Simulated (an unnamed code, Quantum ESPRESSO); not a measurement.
A Quantum ESPRESSO input for a self-consistent single point of KZnF₃ (P1, 5 atoms in the cell) (DFT, PBE, plane waves, SSSP 1.1.2 efficiency (PBE) pseudopotentials):

```fortran
&CONTROL
  calculation = 'scf',
  prefix = 'scf',
  outdir = './tmp',
  pseudo_dir = './',
  tprnfor = .true.,
  tstress = .true.,
/
&SYSTEM
  ibrav = 0,
  nat = 5,
  ntyp = 3,
  ecutwfc = 50,
  ecutrho = 400,
  occupations = 'smearing',
  smearing = 'fd',
  degauss = 0.000734986,
/
&ELECTRONS
  conv_thr = 1.0d-9,
/
ATOMIC_SPECIES
K     39.0983  K.pbe-spn-kjpaw_psl.1.0.0.UPF
Zn    65.3800  Zn_pbe_v1.uspp.F.UPF
F     18.9984  f_pbe_v1.4.uspp.F.UPF
ATOMIC_POSITIONS {crystal}
K    -0.004491000    0.001567000   -0.000443000
Zn    0.494252000    0.499926000    0.503000000
F     0.513781000    0.006191000    0.489509000
F     0.012372000    0.494532000    0.498803000
F     0.484085000    0.497783000    0.009131000
K_POINTS {automatic}
4 4 4  0 0 0
CELL_PARAMETERS {angstrom}
   3.993705000     0.000000000     0.000000000
   0.000000000     3.993705000     0.000000000
   0.000000000     0.000000000     3.993705000
```

Problem. Translate this input to the unnamed code.

Solution. One input that does it (others would too):

Unnamed-code input:
```yaml
crystal:
  lattice:
    - [3.99370500, 0.00000000, 0.00000000]
    - [0.00000000, 3.99370500, 0.00000000]
    - [0.00000000, 0.00000000, 3.99370500]
  atoms:
    - { symbol: K, position: [-0.00449100, 0.00156700, -0.00044300] }
    - { symbol: Zn, position: [0.49425200, 0.49992600, 0.50300000] }
    - { symbol: F, position: [0.51378100, 0.00619100, 0.48950900] }
    - { symbol: F, position: [0.01237200, 0.49453200, 0.49880300] }
    - { symbol: F, position: [0.48408500, 0.49778300, 0.00913100] }
kpoints:
  mp_grid: { grid: [4, 4, 4] }
hamiltonian:
  xc: pbe
  pseudopotentials: { kind: paw }
scf:
  occupations: { method: fermi_dirac, width: 0.0007 Ry }
output:
  forces: true
  eigenvalues: true
  stress: true
```

Basis, cutoffs, solver keys and any potentials are the target program's own. This input uses DFT, PBE, plane waves, default PAW files. The width in Ry is rounded to four decimals.

The starting cell has typed, rounded lattice constants, without a prior relaxation at this level. Its lattice was rescaled by a random factor within 2.5 % of one. For this run, on top of that: atoms moved at random.
